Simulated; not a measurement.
Starting structure for Cl on the 1x1 (110) surface of bcc Ta, one in a 1x1 cell, started at the site 'hollow Ta-Ta-Ta'.

```xyz
5
Lattice="2.8744 0.0000 0.0000 -0.9581 2.7100 0.0000 0.0000 0.0000 26.5000" Properties=species:S:1:pos:R:3 pbc="T T T"
Ta     0.9581     1.3550     9.8356
Ta     0.0000     0.0000    12.0695
Ta     0.9581     1.3550    14.4305
Ta     0.0000     0.0000    16.6644
Cl     0.4791     1.6937    18.8244
```

The numbers are results of PBE (plane waves to 420 eV, PAW), not measurements.

Slab: 5 atoms, 6.8 Å thick at the start under the adsorbate (thin: gaps and levels are the slab's own); k 10x10x1, smearing 0.1 eV, dipole-corrected; 2 atoms held, the rest relaxed; held to the start's symmetry, so lower structures may exist; no spin, no spin-orbit, no U, no dispersion correction. Held atoms (counted from 1): 1, 2.

Question: Which atoms move most when this structure relaxes, how far, and what energy is gained?

Answer: the energy falls by 0.47 eV. At the end it is bonded to 3 Ta. In PBE it is, or lies within 0.03 eV of, the lowest of the starts that converged. Moves over a fifth of the largest (Å, atoms counted from 1):

```csv
atom,Δx,Δy,Δz
Cl5,-0.03,0.02,-0.23
Ta4,0.03,-0.02,0.11
```

Path of the relaxation:

```tsv
step	E − E_final (eV)	largest force component (eV/Å)
1	0.468	2.616
2	0.019	0.664
3	0.015	0.260
4	0.002	0.127
5	0.000	0.010
6	0.000	0.010
```
